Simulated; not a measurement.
4 layers of SnSe2, started at parallel, no shift (SnSe2 octahedral (1T); facing atoms over hollows or bridges)

Method: PBE+D3(BJ) (plane waves to 420 eV, PAW). No spin–orbit coupling. Its k-point mesh 9×9×1, Fermi–Dirac width 0.01 eV. A dipole correction is on.

The gap between facing atomic planes is 2.83, 2.84, 2.83 Å and the step of the vacuum level across the stack (top less bottom) is -0.01 eV, which is numerical noise: the stack has inversion symmetry, so the true step is zero. The PBE gap over the mesh and listed points off it comes out as 0.58 eV, indirect (lowest direct gap 0.86 eV) and the valence and conduction edges under the vacuum level of the lower face comes out as 5.86 and 5.28 eV.

```
CELL_PARAMETERS angstrom
      3.82388     0.00000     0.00000
     -1.91194     3.31158     0.00000
      0.00000     0.00000    40.02000
ATOMIC_POSITIONS crystal
  Se 0.66667 0.33333 0.23396
  Sn 0.00000 0.00000 0.27393
  Se 0.33333 0.66667 0.31392
  Se 0.66667 0.33333 0.38461
  Sn 0.00000 0.00000 0.42457
  Se 0.33333 0.66667 0.46452
  Se 0.66667 0.33333 0.53548
  Sn 0.00000 0.00000 0.57543
  Se 0.33333 0.66667 0.61539
  Se 0.66667 0.33333 0.68608
  Sn 0.00000 0.00000 0.72607
  Se 0.33333 0.66667 0.76604
```
